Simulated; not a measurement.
Start of a relaxation of a bare Fe wire along [110], 15 atoms a period:

```
CELL_PARAMETERS angstrom
     15.50000     0.00000     0.00000
      0.00000    17.00000     0.00000
      0.00000     0.00000     4.00222
ATOMIC_POSITIONS crystal
  Fe 0.37090 0.33353 0.50000
  Fe 0.37090 0.41676 0.00000
  Fe 0.37090 0.50000 0.50000
  Fe 0.37090 0.58324 0.00000
  Fe 0.37090 0.66647 0.50000
  Fe 0.50000 0.33353 0.00000
  Fe 0.50000 0.41676 0.50000
  Fe 0.50000 0.50000 0.00000
  Fe 0.50000 0.58324 0.50000
  Fe 0.50000 0.66647 0.00000
  Fe 0.62910 0.33353 0.50000
  Fe 0.62910 0.41676 0.00000
  Fe 0.62910 0.50000 0.50000
  Fe 0.62910 0.58324 0.00000
  Fe 0.62910 0.66647 0.50000
```
Starting moments (μB, in the order of the record's atoms Fe Fe Fe Fe Fe Fe Fe Fe Fe Fe Fe Fe Fe Fe Fe): 2.7 2.7 2.7 2.7 2.7 2.7 2.7 2.7 2.7 2.7 2.7 2.7 2.7 2.7 2.7.

Level of theory: PBE (plane waves to 420 eV, PAW). Mesh 1×1×16. Collinear spin, started with parallel moments. Isolated but for its images some 11 Å away. An idealised model, cut from the bulk lattice. No Hubbard term is applied. Fermi–Dirac width 0.05 eV. Atoms and the period are free.

Question: What does it relax into, and how much energy is released?

Answer: The free energy falls by 0.456 eV a period.

```
CELL_PARAMETERS angstrom
     15.50000     0.00000     0.00000
      0.00000    17.00000     0.00000
      0.00000     0.00000     3.84838
ATOMIC_POSITIONS crystal
  Fe 0.38976 0.32721 0.50000
  Fe 0.37196 0.41420 0.00000
  Fe 0.36937 0.50000 0.50000
  Fe 0.37196 0.58580 0.00000
  Fe 0.38976 0.67279 0.50000
  Fe 0.50000 0.32700 0.00000
  Fe 0.50000 0.41808 0.50000
  Fe 0.50000 0.50000 0.00000
  Fe 0.50000 0.58192 0.50000
  Fe 0.50000 0.67300 0.00000
  Fe 0.61024 0.32721 0.50000
  Fe 0.62804 0.41420 0.00000
  Fe 0.63063 0.50000 0.50000
  Fe 0.62804 0.58580 0.00000
  Fe 0.61024 0.67279 0.50000
```
